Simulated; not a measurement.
InP under load (space group I-4m2), PBE with spin-orbit coupling, rigid bands. Condition of this run: biaxial stress in (001) of 1 GPa (compression positive) (the target of the relaxation). Band gap 0.66 eV, N_c = 3.91e17 cm⁻³ and N_v = 1.17e19 cm⁻³ at 300 K, conductivity masses along y (a = (0.00, 2.91, 2.97) Å; b = (2.91, 0.00, 2.97) Å; c = (2.91, 2.91, 0.00) Å) of 0.0660 mₑ (electrons) and 0.445 mₑ (holes). Take k_BT = 0.02585 eV.

What built-in voltage has an abrupt junction with N_A = 1e17 and N_D = 1e17 cm⁻³, all dopants ionised?

V_bi = E_g/e − (k_BT/e) ln(N_c N_v/(N_A N_D)) = 0.66 − 0.02585 × 6.13 = 0.50 V, for the computed gap.

What thermal injection velocity √(2k_BT/πm) limits a ballistic channel along the direction named?

2.09e7 cm/s for electrons and 8.07e6 cm/s for holes, a ratio of √(m_h/m_e) = 2.60, for dilute carriers.

Find the intrinsic carrier density and the intrinsic Fermi level.

n_i = √(N_c N_v) exp(−E_g/2k_BT) = 2.14e18 × exp(−12.76) = 6.1e12 cm⁻³. The level lies (k_BT/2) ln(N_v/N_c) = 44 meV from mid-gap (positive towards the conduction band). Each 0.1 eV added to the gap lowers n_i by a factor of 6.9.

Rigid bands with the computed gap; masses take one relaxation time for all states. Geometry: cell and atoms relaxed with PBEsol.
